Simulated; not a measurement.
Mg on the 1x1 (100) surface of rock-salt ZrN (cut with top plane N + Zr), one in a 2x2 cell, energies for each (42.2 Å²). Energies are against an atom of hcp Mg, without zero-point or thermal terms; each row is named by its start.

Method: PBE (plane waves to 420 eV, PAW).

Slab: 33 atoms, 7.0 Å thick at the start under the adsorbate (thin: gaps and levels are the slab's own); k 5x5x1, smearing 0.1 eV, dipole-corrected; 16 atoms held, the rest relaxed; each run with such symmetry as its start has; no spin, no spin-orbit, no U, no dispersion correction.

A negative adsorption energy means that the adsorbate is more stable on the surface than in its reference. Starts that drift may end in the same place. Heights count from the host atoms within 0.3 Å of the top one.

| starting site | E_ads (eV) | height (Å) | nearest host atom (Å) | bonded to | Δ work function (eV) | lateral drift (Å) |
|---|---|---|---|---|---|---|
| top N | 0.72 | 2.29 | N 2.27 | N + 4 Zr | 1.47 | 0.0 |
| top Zr | 1.16 | 3.22 | Zr 3.25 | Zr | 0.34 | 0.0 |
| hollow N-N-Zr-Zr | 1.05 | 2.82 | N 3.22 | 2 Zr | 0.73 | 0.0 |
| bridge N-Zr (span 2.3 Å) | 0.72 | 2.28 | N 2.27 | N + 4 Zr | 1.48 | 1.1 |
